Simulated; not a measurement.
```
GaN
1.0
    0.00000     2.24918     2.24918
    2.24918     0.00000     2.24918
    2.24918     2.24918     0.00000
Ga N
1 1
Direct
  0.00000   0.00000   0.00000
  0.75000   0.75000   0.75000
```

Computed with PBEsol, rigid bands (plane waves, PAW, scalar-relativistic). Geometry: cell and atoms relaxed with PBEsol.

**Question.** Predict the electron conductivity mass (n e² τ/σ) at 300 K, by direction if it differs.

**Answer.** 0.167 mₑ.

**Question.** What conductivity effective mass do dilute holes have at 300 K?

**Answer.** 0.94 mₑ.

**Question.** And the band gap?

**Answer.** 1.70 eV at this level; semilocal functionals usually fall short of the measured gap.

Rigid bands, one relaxation time for all states, no polarons. Spin-orbit coupling is left out; where it splits the top of the valence band it changes the hole mass and lowers the gap by about a third of the splitting.

GaN (F-43m) is not the form stable at room temperature and pressure; it is a metastable, high-pressure, high- or low-temperature or hypothetical form.
